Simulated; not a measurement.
**Effect of strain tensor (xx, yy, zz, yz, xz, xy) = (−2.66, +1.74, −1.22, −0.41, −0.32, −0.01) % on Te**

Consider Te (space group P3_121, No. 152; a = 4.521 Å, c = 5.954 Å; made of chains). Axes: x lies along a and z along c of the hexagonal cell.

Perturbation: the symmetric strain tensor [-0.0266 0.0000 -0.0032; 0.0000 0.0174 -0.0040; -0.0032 -0.0040 -0.0122], atoms relaxed at fixed cell.

Level of theory: PBE, PAW, cutoff 420 eV, no spin-orbit coupling. Γ-centred 9×9×6 mesh, Fermi–Dirac width 0.05 eV.

```tsv
quantity	base	changed	shift
volume per atom	35.13 Å³	34.37 Å³	-0.76 Å³
space group	P3_121 (No. 152)	P1 (No. 1)	–
shortest interatomic distance	2.889 Å	2.877 Å	-0.012 Å
energy relative to the base (free energy F)	0 meV/atom	+5.6 meV/atom	+5.6 meV/atom
pressure (mean of the normal stresses, compression positive)	0.00 GPa	0.75 GPa	+0.75 GPa
band gap (uncertain: the edges found look like a band crossing or inverted bands; the changed cell)	0.23 eV	0.20 eV	-0.03 eV
largest internal atomic displacement	–	0.054 Å	–
stress (xx, yy, zz, yz, xz, xy; compression positive)	–	(1.18, -0.03, 1.11, 0.73, 0.24, 0.11) GPa	–
```

With Te present, leaving out spin-orbit coupling can change the band edges. Whether these cells are dynamically stable was not tested. No dispersion term is included, though the crystal is made of layers, chains or molecules, so its spacings can come out too wide. A zero or small gap of Te can be the functional's error rather than a property of the material.
